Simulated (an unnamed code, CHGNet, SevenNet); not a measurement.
# WS2 (R3m, No. 160, 3 atoms in the cell; start mp-9813; a measured phase of this formula has another space group): properties by level of theory

```csv
level (code),lattice parameter a (Å),c axis length (Å)
CHGNet 0.3.0,3.186,26.459
SevenNet-0,3.188,23.411
SevenNet-l3i5,3.191,22.635
LDA (unnamed code),3.130,18.181
```

Caveats: the layers and their stacking are those of the LDA cell, but the van der Waals gap between them is much wider, as these potentials were trained on PBE data, which lack dispersion (CHGNet 0.3.0, SevenNet-0, SevenNet-l3i5); the cell moved over 20 % in volume from its start (CHGNet 0.3.0, SevenNet-0); the relaxation could not lower the start's symmetry, so the cell can be a saddle point above a distorted one (CHGNet 0.3.0, SevenNet-0, SevenNet-l3i5, LDA). The unnamed code's density-functional and Hartree–Fock values are scalar-relativistic unless marked +SOC, with PAW data made under PBE.

The crystal itself was run without spin with LDA; a magnetic state was not tried in these runs.

Static lattice: no zero-point or thermal effects.

A start named mp-… is a Materials Project structure, which need not be a measured phase.

The unnamed code is a program for electronic structure.
